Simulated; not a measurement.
Starting geometry of a relaxation of a model of amorphous B50N50 on hcp Ru (0001), as a machine-learned potential (CHGNet) left it. It is a model cell: composition and starting density were chosen by hand.

```
Ru24B25N25
1.0
    8.16420     0.00000     0.00000
    0.00000     9.42721     0.00000
    0.00000     0.00000    21.13801
Ru B N
48 50 50
Direct
  0.15295   0.07877   0.01726
  0.99797   0.34284   0.00773
  0.17220   0.57251   0.00212
  0.99663   0.83304   0.01703
  0.49546   0.07514   0.01486
  0.33388   0.32716   0.00296
  0.50283   0.58472   0.00002
  0.33823   0.83405   0.01528
  0.82757   0.08576   0.01228
  0.66583   0.32809   0.01010
  0.83166   0.57966   0.01929
  0.65944   0.83061   0.00815
  0.99833   0.16177   0.11618
  0.17286   0.40534   0.10763
  0.01239   0.66226   0.11209
  0.17391   0.90884   0.11933
  0.33553   0.16626   0.11502
  0.50629   0.41443   0.10767
  0.34546   0.65715   0.10808
  0.50511   0.90929   0.11908
  0.66944   0.16342   0.11690
  0.83647   0.40296   0.11584
  0.66805   0.66712   0.11282
  0.83269   0.91459   0.11570
  0.18309   0.07414   0.22003
  0.01614   0.32036   0.21661
  0.18272   0.56963   0.20924
  0.00778   0.82694   0.21833
  0.51109   0.06860   0.21791
  0.35732   0.32830   0.21703
  0.52225   0.56586   0.21509
  0.34395   0.81237   0.21990
  0.84677   0.07273   0.22152
  0.67179   0.32402   0.22171
  0.85036   0.57210   0.21114
  0.67823   0.82519   0.22037
  0.01568   0.13481   0.32069
  0.18860   0.38745   0.31317
  0.02491   0.64464   0.30886
  0.18427   0.88791   0.32130
  0.35396   0.15296   0.31707
  0.54566   0.38352   0.34191
  0.35367   0.62164   0.31472
  0.50036   0.88644   0.32202
  0.67728   0.14059   0.31943
  0.85306   0.39378   0.31489
  0.69140   0.64091   0.31714
  0.83354   0.88760   0.32483
  0.59767   0.60117   0.40758
  0.05117   0.36653   0.87265
  0.56030   0.14589   0.62962
  0.02691   0.25859   0.61736
  0.24662   0.23331   0.45333
  0.79785   0.51809   0.64725
  0.31376   0.27022   0.67455
  0.09268   0.98625   0.80817
  0.53091   0.27949   0.43237
  0.94671   0.21408   0.78401
  0.08177   0.64240   0.70020
  0.34087   0.75910   0.39395
  0.71162   0.91240   0.61992
  0.12358   0.69555   0.47193
  0.01394   0.88867   0.65845
  0.54456   0.40048   0.63478
  0.32429   0.49816   0.44082
  0.64503   0.72391   0.92007
  0.04054   0.43286   0.46270
  0.25929   0.76728   0.60972
  0.76442   0.29280   0.69656
  0.31162   0.14571   0.94798
  0.84416   0.63102   0.48211
  0.32128   0.47391   0.75736
  0.97451   0.74794   0.79735
  0.45926   0.04699   0.47215
  0.98777   0.67325   0.58045
  0.83386   0.52552   0.75693
  0.29085   0.01057   0.63511
  0.93940   0.60171   0.90052
  0.81885   0.92483   0.74086
  0.33358   0.45105   0.87030
  0.59274   0.13224   0.88632
  0.56571   0.59720   0.82330
  0.10808   0.12145   0.70548
  0.48744   0.87301   0.55784
  0.74227   0.35325   0.83245
  0.57834   0.89417   0.83022
  0.68585   0.12108   0.78212
  0.88062   0.00685   0.43441
  0.97015   0.20322   0.50593
  0.70358   0.10109   0.52272
  0.54121   0.66009   0.61124
  0.24248   0.25600   0.79555
  0.32764   0.01109   0.89291
  0.64881   0.83468   0.45600
  0.13118   0.80551   0.89112
  0.30724   0.52668   0.64641
  0.18108   0.96540   0.43396
  0.89781   0.43419   0.54936
  0.62685   0.53602   0.62982
  0.93411   0.28612   0.56503
  0.03412   0.00645   0.40062
  0.71334   0.50256   0.80952
  0.51580   0.90290   0.49122
  0.87440   0.47509   0.48342
  0.11434   0.13584   0.77840
  0.16979   0.76895   0.95562
  0.97312   0.89733   0.77906
  0.69129   0.67911   0.45797
  0.39260   0.12801   0.65035
  0.78694   0.63907   0.92819
  0.83803   0.90519   0.67128
  0.58732   0.74410   0.84947
  0.97816   0.72276   0.51403
  0.83310   0.43308   0.70287
  0.66831   0.96700   0.77720
  0.13758   0.99165   0.67135
  0.91853   0.31264   0.83339
  0.57524   0.16482   0.47875
  0.11470   0.25151   0.67026
  0.21773   0.33371   0.85365
  0.08251   0.74539   0.63630
  0.22719   0.56053   0.70797
  0.91866   0.54236   0.59770
  0.36978   0.38997   0.63233
  0.35575   0.48382   0.93696
  0.08154   0.28027   0.46421
  0.86893   0.08433   0.49420
  0.39888   0.53151   0.81603
  0.37381   0.34714   0.44919
  0.74705   0.92082   0.41437
  0.94267   0.64624   0.74637
  0.64153   0.27591   0.64987
  0.29036   0.08003   0.45742
  0.65200   0.15974   0.95031
  0.16494   0.54241   0.46190
  0.81585   0.17895   0.73911
  0.36192   0.64661   0.60845
  0.65911   0.05015   0.58773
  0.32371   0.90115   0.58847
  0.18987   0.93520   0.85983
  0.63401   0.22088   0.83179
  0.02535   0.70654   0.85871
  0.01476   0.46852   0.92087
  0.33187   0.31883   0.74556
  0.42288   0.61320   0.41679
  0.22037   0.80718   0.44299
  0.61295   0.79612   0.59627
  0.49458   0.00125   0.87019
```

Level of theory: PBE, scalar-relativistic without spin-orbit coupling (plane waves to 420 eV, PAW). Sampling: a 2×2×1 Γ-centred mesh; Fermi-Dirac width 0.1 eV; no spin polarisation. The cell may change along c alone.

Cut-offs for bonds: Ru-Ru 3.21 Å, Ru-B 2.53 Å, Ru-N 2.39 Å, B-B 1.97 Å, B-N 1.96 Å, N-N 1.70 Å. Two cations that share two anions don't count as bonded, nor two that share one unless they lie closer than Ru-Ru 3.12 Å, Ru-B 2.46 Å, B-B 1.80 Å.

What does the relaxation do?

The energy falls by 35 meV/atom in 26 steps, and the largest force component goes from 1.70 to 0.025 eV/Å. Self-consistency was reached. The volume changes by -2.1 %, to 1593.3 Å³ (the energy change holds a step of up to some meV/atom where a fresh plane-wave basis is taken at the new cell). Stress components of up to 2.5 GPa stay. Mean coordination at one set of cut-offs (metal atoms count anions alone where O, N, F or Cl are present; crystal and film together): Ru 0.33 to 0.42, B 3.10 to 3.18, N 3.16 to 3.28.

Which 12 atoms move most, and how (Å, apart from the cell's own change and a common shift)?


| atom | dx | dy | dz |
|---|---|---|---|
| N135 | -0.38 | 0.29 | -0.56 |
| N129 | -0.46 | 0.16 | -0.46 |
| N103 | 0.06 | 0.64 | 0.03 |
| B53 | -0.46 | 0.21 | -0.38 |
| N118 | -0.41 | 0.47 | 0.06 |
| B94 | -0.41 | 0.33 | -0.32 |
| Ru2 | 0.34 | -0.46 | 0.22 |
| B74 | -0.36 | 0.46 | -0.02 |
| B89 | -0.45 | 0.31 | -0.18 |
| B65 | -0.33 | 0.18 | -0.44 |
| B90 | -0.50 | 0.05 | -0.28 |
| B67 | -0.39 | 0.28 | -0.31 |
